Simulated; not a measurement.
Starting geometry of a relaxation of a model of amorphous Co₁₆Ti₁₆Zr₁₆, as a machine-learned potential (CHGNet) left it. It is a model cell: composition and starting density were chosen by hand, and all elements were melted together.

```yaml
crystal:
  lattice:
    - [9.36505, 0.00000, 0.00000]
    - [0.00000, 9.36505, 0.00000]
    - [0.00000, 0.00000, 9.36505]
  atoms:
    - { symbol: Co, position: [0.11918, 0.58679, 0.75062] }
    - { symbol: Co, position: [0.65786, 0.39667, 0.23457] }
    - { symbol: Co, position: [0.49897, 0.75005, 0.16702] }
    - { symbol: Co, position: [0.60749, 0.13418, 0.09229] }
    - { symbol: Co, position: [0.49109, 0.58872, 0.93190] }
    - { symbol: Co, position: [0.13940, 0.36519, 0.07198] }
    - { symbol: Co, position: [0.00979, 0.32634, 0.42492] }
    - { symbol: Co, position: [0.88630, 0.76207, 0.38514] }
    - { symbol: Co, position: [0.24551, 0.99163, 0.37319] }
    - { symbol: Co, position: [0.02389, 0.02856, 0.70849] }
    - { symbol: Co, position: [0.48368, 0.47218, 0.43422] }
    - { symbol: Co, position: [0.75749, 0.36016, 0.72491] }
    - { symbol: Co, position: [0.63986, 0.13095, 0.56822] }
    - { symbol: Co, position: [0.26953, 0.91211, 0.77976] }
    - { symbol: Co, position: [0.84654, 0.96635, 0.07016] }
    - { symbol: Co, position: [0.36577, 0.22748, 0.06591] }
    - { symbol: Ti, position: [0.60861, 0.36283, 0.97191] }
    - { symbol: Ti, position: [0.18605, 0.21772, 0.27545] }
    - { symbol: Ti, position: [0.91951, 0.57107, 0.57969] }
    - { symbol: Ti, position: [0.23664, 0.14374, 0.58607] }
    - { symbol: Ti, position: [0.33409, 0.73514, 0.35224] }
    - { symbol: Ti, position: [0.03775, 0.89146, 0.21904] }
    - { symbol: Ti, position: [0.50922, 0.35660, 0.65615] }
    - { symbol: Ti, position: [0.69459, 0.59986, 0.77134] }
    - { symbol: Ti, position: [0.94573, 0.07680, 0.45968] }
    - { symbol: Ti, position: [0.01451, 0.29860, 0.68808] }
    - { symbol: Ti, position: [0.75589, 0.34206, 0.46299] }
    - { symbol: Ti, position: [0.49033, 0.21250, 0.35430] }
    - { symbol: Ti, position: [0.38228, 0.98765, 0.15284] }
    - { symbol: Ti, position: [0.45663, 0.95275, 0.53507] }
    - { symbol: Ti, position: [0.64098, 0.65223, 0.42609] }
    - { symbol: Ti, position: [0.27759, 0.40969, 0.85863] }
    - { symbol: Zr, position: [0.68212, 0.95283, 0.29261] }
    - { symbol: Zr, position: [0.03822, 0.56047, 0.25750] }
    - { symbol: Zr, position: [0.74449, 0.64306, 0.12856] }
    - { symbol: Zr, position: [0.87379, 0.23288, 0.17014] }
    - { symbol: Zr, position: [0.93990, 0.46679, 0.93058] }
    - { symbol: Zr, position: [0.44438, 0.11021, 0.82401] }
    - { symbol: Zr, position: [0.11486, 0.81672, 0.56046] }
    - { symbol: Zr, position: [0.22757, 0.46451, 0.51614] }
    - { symbol: Zr, position: [0.59568, 0.86090, 0.93279] }
    - { symbol: Zr, position: [0.95163, 0.79984, 0.87682] }
    - { symbol: Zr, position: [0.24841, 0.73196, 0.99276] }
    - { symbol: Zr, position: [0.12403, 0.09619, 0.95944] }
    - { symbol: Zr, position: [0.75789, 0.87675, 0.62068] }
    - { symbol: Zr, position: [0.40756, 0.68338, 0.68313] }
    - { symbol: Zr, position: [0.38414, 0.47968, 0.17706] }
    - { symbol: Zr, position: [0.79069, 0.12306, 0.84333] }
```

These are PBE, scalar-relativistic without spin-orbit coupling (plane waves to 420 eV, PAW) values and carry that method's errors. Sampling: one k-point at (1/4, 1/4, 1/4); Fermi-Dirac width 0.1 eV; collinear spin, started from moments on atoms; no Hubbard U, moments started parallel, and no other order was tried (the moments died out). One k-point is coarse where levels lie close to the Fermi energy, as here: forces can move by some tenths of an eV/Å on a denser mesh. The cell may change its volume and shape.

Bonds are counted up to Co-Co 3.12 Å, Co-Ti 3.46 Å, Co-Zr 3.24 Å, Ti-Ti 3.90 Å, Ti-Zr 4.14 Å, Zr-Zr 4.18 Å.

Q: What does the relaxation do?

A: The energy falls by 38 meV/atom in 25 steps, and the largest force component goes from 0.53 to 0.025 eV/Å. The calculation finished and met its thresholds. The volume changes by -0.7 %, to 816.0 Å³ (the energy change holds a step of up to some meV/atom where a fresh plane-wave basis is taken at the new cell). Stress components of up to 0.1 GPa stay. Mean coordination at one set of cut-offs (metal atoms count anions alone where O, N, F or Cl are present): Co 9.19 to 9.50, Ti 14.56 to 14.62, Zr 15.62 to 15.38.

Q: Which 6 atoms move most, and how (Å, apart from the cell's own change and a common shift)?

A: 
| atom | dx | dy | dz |
|---|---|---|---|
| Co11 | -0.10 | -0.74 | -0.13 |
| Co14 | -0.24 | -0.25 | 0.63 |
| Co13 | 0.49 | 0.08 | -0.39 |
| Zr43 | -0.12 | -0.42 | 0.21 |
| Ti28 | 0.28 | -0.28 | -0.22 |
| Ti27 | 0.06 | 0.41 | -0.15 |
